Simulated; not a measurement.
Consider TaAs (space group I4_1md, No. 109).

```
TaAs
1.0
   -1.73159     1.73159     5.86738
    1.73159    -1.73159     5.86738
    1.73159     1.73159    -5.86738
Ta As
2 2
Direct
  0.99912   0.99912   0.00000
  0.74912   0.24912   0.50000
  0.41688   0.41688   0.00000
  0.16688   0.66688   0.50000
```

The other end (x = 1) is TaN (space group I4_1md, No. 109; a hypothetical phase, not in the database extracts checked): 10.93 Å³/atom, gap 0.62 eV; this end may not be an ambient phase.

Computed with PBE, spin-orbit coupling left out, earlier PAW set.

N replaces a fraction x of As; each row is one arrangement (x, atoms in the cell, starting space group or random), fully relaxed.

One change was made to it. Results:

The mixing energy comes out as +0.25 eV/atom (to 0.01 eV only: unlike meshes or grids) (against an end that may be hypothetical); the shortest interatomic distance shrinks by 0.351 Å, from 2.622 Å to 2.271 Å; the band gap remains zero.

What was done to the base?
(A) x(N) = 0.667, 12 atoms, Fdd2
(B) x(N) = 0.5, 8 atoms, Cm
(C) x(N) = 0.5, 8 atoms, Pmm2

B, x(N) = 0.5, 8 atoms, Cm. For comparison, the mixing energy in the other runs: x(N) = 0.5, 8 atoms, Pmm2 gives +0.32 eV/atom; x(N) = 0.667, 12 atoms, Fdd2 gives +0.45 eV/atom.

Each cell is one ordered arrangement of few atoms, which overstates ordering effects compared with a random alloy. Spin-orbit coupling, missing from the scalar runs, can matter with Ta. Whether these cells are dynamically stable was not tested. The final runs are not spin-polarised. Gaps under 0.05 eV, about the width of the smearing, are given as zero. A zero or small gap of Ta2AsN, TaAs and Ta3AsN2 can be the functional's error rather than a property of the material.
